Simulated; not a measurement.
Base system: ZnSe in the zinc blende structure (space group F-43m, No. 216; a = 5.7330 Å). Axes: x, y, z lie along the cube axes.

One thing is altered: strain tensor (xx, yy, zz, yz, xz, xy) = (+2.05, +0.00, −1.35, −0.42, +0.23, +0.59) %; the atoms relax in the strained cell.

Levels (PAW): PBE (420 eV, scalar-relativistic without spin-orbit coupling); r2SCAN (500 eV, scalar-relativistic without spin-orbit coupling); HSE06 (420 eV, no spin-orbit coupling); PBE+SOC (420 eV, spin-orbit coupling included).

One geometry, relaxed with PBE, under each level:

The valence-band top lists the three highest levels at Γ (Kramers pairs under SOC), from the VBM.

| level | band gap | lowest conduction level above the VBM at special points | valence-band top at Γ | pressure |
|---|---|---|---|---|
| PBE | 1.05 eV | Γ 1.05 eV; R 2.31 eV; Z 2.40 eV; Y 2.43 eV | 0.00, -0.06, -0.14 eV | -0.39 GPa |
| r2SCAN | 1.61 eV | Γ 1.61 eV; R 2.80 eV; Z 2.89 eV; Y 2.93 eV | – | -2.53 GPa |
| HSE06 | ___ | ___ | – | – |
| PBE+SOC | 0.95 eV | Γ 0.95 eV; R 2.21 eV; Z 2.29 eV; Y 2.33 eV | 0.00, -0.08, -0.44 eV | -0.38 GPa |

Problem. Give the withheld HSE06 results.

Solution. 
- HSE06, band gap: 2.15 eV
- HSE06, lowest conduction level above the VBM at special points: Γ 2.15 eV; R 3.39 eV; Z 3.48 eV

Single points use the geometry relaxed with PBE. Their cutoffs differ, which shifts pressures a little. The spin-orbit shifts are approximate. Whether these cells are dynamically stable was not tested. k-point labels follow each cell's own Brillouin zone.
